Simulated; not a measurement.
A self-consistent single point of a (001) slab of Re (cut from a parent of space group no. 194; 4 atoms in the cell) with the unnamed code.

Computed with PBEsol, PAW files made with PBE (plane waves; the unnamed code).

The change in words: vacuum of 4 angstrom (first run: 16 Å). Reference geometry:
```
Re
1.0
    2.73713     0.00000     0.00000
   -1.36857     2.37043     0.00000
    0.00000     0.00000    22.71030
Re
4
Direct
  0.33333   0.66667   0.35226
  0.66667   0.33333   0.45075
  0.33333   0.66667   0.54924
  0.66667   0.33333   0.64774
```

Reference input (self-consistent single point, DFT, PBEsol, plane waves, PAW files made with PBE): kpoints.mp_grid.grid = 9 9 1; hamiltonian.xc = pbesol; hamiltonian.pseudopotentials = {kind: paw} (the program's default PAW files); scf.occupations.method = fermi_dirac; scf.occupations.width = 0.05 eV. This run's input differs from it in these lines:

Unnamed-code input:
```diff
@@ -5,8 +5,8 @@
     - [-1.36856700, 2.37042700, 0.00000000]
-    - [0.00000000, 0.00000000, 22.71030000]
+    - [0.00000000, 0.00000000, 10.71030300]
   atoms:
-    - { symbol: Re, position: [0.33333300, 0.66666700, 0.35226300] }
-    - { symbol: Re, position: [0.66666700, 0.33333300, 0.45075100] }
-    - { symbol: Re, position: [0.33333300, 0.66666700, 0.54924400] }
-    - { symbol: Re, position: [0.66666700, 0.33333300, 0.64773700] }
+    - { symbol: Re, position: [0.33333300, 0.66666700, 0.18673600] }
+    - { symbol: Re, position: [0.66666700, 0.33333300, 0.39557200] }
+    - { symbol: Re, position: [0.33333300, 0.66666700, 0.60441800] }
+    - { symbol: Re, position: [0.66666700, 0.33333300, 0.81326400] }
 kpoints:
```

Output (repeated stretches shortened):

```
   [... lines left out ...]
SCF 1 converged in 8 iterations: F = -42946.790123 eV  dr2 = 6.09e-9
Free energy (F): -42946.790123 eV
Internal energy: -42946.754 eV  (E = F + TS)
E sigma→0 (E₀):  -42946.772 eV
Entropy (-TS):   -0.036133 eV
Fermi energy:    19.499905 eV
--- Forces (eV/Å), atoms counted from 1 ---
  atom   1  Re     0.00000000     0.00000000     0.62253745
  atom   2  Re    -0.00000000    -0.00000000    -1.46425069
  atom   3  Re     0.00000000     0.00000000     1.46425069
  atom   4  Re    -0.00000000    -0.00000000    -0.62253745
--- Stress (GPa, compression-positive) ---
       -8.765397      -0.000000       0.000000
       -0.000000      -8.765397       0.000000
        0.000000       0.000000     -17.054079
  P = ⅓ Tr σ = -11.5283 GPa (-115.283 kbar)
  The stress holds the Pulay correction. Without it, at fixed plane waves, as pw.x and ABINIT print it: P = -11.6526 GPa
```

The run converged in 8 iterations. Against the reference run the free energy drops by 101 meV/atom and the largest force goes from 1.419 to 1.464 eV/Å.

The starting cell comes from a database of computed structures (which also holds hypothetical and non-ambient phases and stackings), without a prior relaxation at this level. The slab is cut from that crystal, and its faces are unrelaxed. Its lattice was rescaled in the plane by a random factor within 2.5 % of one. Spin-orbit coupling is off. Spin polarisation is off. Forces in this geometry exceed 1 eV/Å.
